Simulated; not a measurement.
A self-consistent single point of hcp Pd with one atom displaced (P-3m1, 2 atoms in the cell) with the unnamed code. Palladium's stable phase is fcc, so this stacking is hypothetical.

Method: LDA (PW92), default PAW files made with PBE (plane waves; the unnamed code).

The change in words: lattice scaled by 0.98; kpoints.mp_grid.grid: 14 14 7 → 8 8 5; scf.occupations.width: 0.1 eV → 0.05 eV. Reference geometry:
```
Pd
1.0
    2.77532     0.00000     0.00000
   -1.38766     2.40350     0.00000
    0.00000     0.00000     4.61500
Pd
2
Direct
  0.66667   0.33333   0.76083
  0.33333   0.66667   0.25000
```
Moments meant for the start (each program seeds them in its own way; μB, in the order of the atoms Pd Pd): 1.0 1.0.

Reference input (self-consistent single point, DFT, LDA (PW92), plane waves, default PAW files made with PBE): basis.ecutwfc = 420 eV; kpoints.mp_grid.grid = 14 14 7; hamiltonian.xc = lda; hamiltonian.pseudopotentials = {kind: paw} (the program's default PAW files); magnetization.spin_polarized = true; scf.occupations.method = fermi_dirac; scf.occupations.width = 0.1 eV. This run's input differs from it in these lines:

Unnamed-code input:
```diff
@@ -2,5 +2,5 @@
   lattice:
-    - [2.77531900, 0.00000000, 0.00000000]
-    - [-1.38765900, 2.40349700, 0.00000000]
-    - [0.00000000, 0.00000000, 4.61500300]
+    - [2.71981300, 0.00000000, 0.00000000]
+    - [-1.35990600, 2.35542700, 0.00000000]
+    - [0.00000000, 0.00000000, 4.52270300]
   atoms:
@@ -11,3 +11,3 @@
 kpoints:
-  mp_grid: { grid: [14, 14, 7] }
+  mp_grid: { grid: [8, 8, 5] }
 hamiltonian:
@@ -18,3 +18,3 @@
 scf:
-  occupations: { method: fermi_dirac, width: 0.1 }
+  occupations: { method: fermi_dirac, width: 0.05 }
 output:
```

The program printed (abridged):

```
SCF iter   1: F=—  HF=-13691.427369 eV  |F-HF|=—  |Δ(HF+E_count)|=         —  Δρ=1.10e-1 (↑1.10e-1 ↓6.72e-2)  dr2=8.52e0  dr2_m=2.31e-1  M=1.205 μB ∫|m|=1.225 μB  β_m=0.30  ethr=3.10e-3  ⟨swp⟩=5.2  Hψ=8072  notcnv=0
all-band conjugate gradients solve this SCF's bands
preconditioner: auto → Kerker (q_TF=auto, 2.829 Å⁻¹)
spin=Collinear: Kerker preconditioning applied to the charge; magnetization (m = ρ↑ − ρ↓) channel mixes plain (no charge-response kernel on spin).
   [... lines left out ...]
SCF iter  11: F=—  HF=-13689.074598 eV  |F-HF|=—  |Δ(HF+E_count)|=   2.29e-8  Δρ=4.16e-6 (↑4.16e-6 ↓3.22e-6)  dr2=6.37e-9  dr2_m=6.47e-10  M=0.000 μB ∫|m|=0.000 μB  β_m=0.98  ethr=2.78e-10  ⟨swp⟩=4.9  Hψ=5641  notcnv=0
SCF iter  12: F=-13689.074598 eV  HF=-13689.074598 eV  |F-HF|=1.71e-10  |Δ(HF+E_count)|=  7.64e-10  Δρ=1.03e-6 (↑1.03e-6 ↓9.30e-7)  dr2=3.40e-10  dr2_m=2.42e-11  M=-0.000 μB ∫|m|=0.000 μB  ethr=1.77e-11  ⟨swp⟩=3.0  Hψ=4248  notcnv=0
SCF 1 converged in 12 iterations: F = -13689.074598 eV  dr2 = 3.40e-10
WARN: the starting moments were not kept: the SCF closed with an absolute magnetisation of 2.4e-5 μB, where they sum to 2 μB in size (2 sites) …
Magnetization: -0.0000 μB (18.0000 up, 18.0000 down)
   [... lines left out ...]
Absolute magnetization: 0.0000 μB (∫|ρ↑−ρ↓|, with the PAW one-centre terms)
Free energy (F): -13689.074598 eV
Fermi energy:    19.986995 eV
   [... lines left out ...]
  atom   2  Pd    -0.00000000     0.00000000     0.50622735
--- Stress (GPa, compression-positive) ---
       -4.343887       0.000000      -0.000000
        0.000000      -4.343887      -0.000000
       -0.000000      -0.000000      -2.422098
  P = ⅓ Tr σ = -3.7033 GPa (-37.033 kbar)
  The stress holds the Pulay correction. Without it, at fixed plane waves, as pw.x and ABINIT print it: P = -3.7339 GPa
```

The run converged in 12 iterations. Against the reference run the free energy goes down by 15.8 meV/atom, the pressure goes from -13.83 to -3.70 GPa and the largest force goes from 0.342 to 0.506 eV/Å. These differences aren't the effect of compression alone, since the k-mesh and the smearing changed too: the entropy term (-TS) in the free energy goes from -73 to -17 meV/atom, and the coarser mesh can shift forces and stresses.

The starting cell comes from a database of computed structures (which also holds hypothetical and non-ambient phases and stackings), without a prior relaxation at this level. Its lattice was rescaled by up to half a per cent. One atom was moved a little off its site on purpose. For this run, on top of that: lattice scaled by 0.98. The starting moments vanished: the run ended non-magnetic. The program warned that a starting moment was not kept. With a pressure of about -4 GPa the cell is away from its equilibrium volume at this level. The unnamed code's pressure includes its estimate of the finite-basis (Pulay) stress.
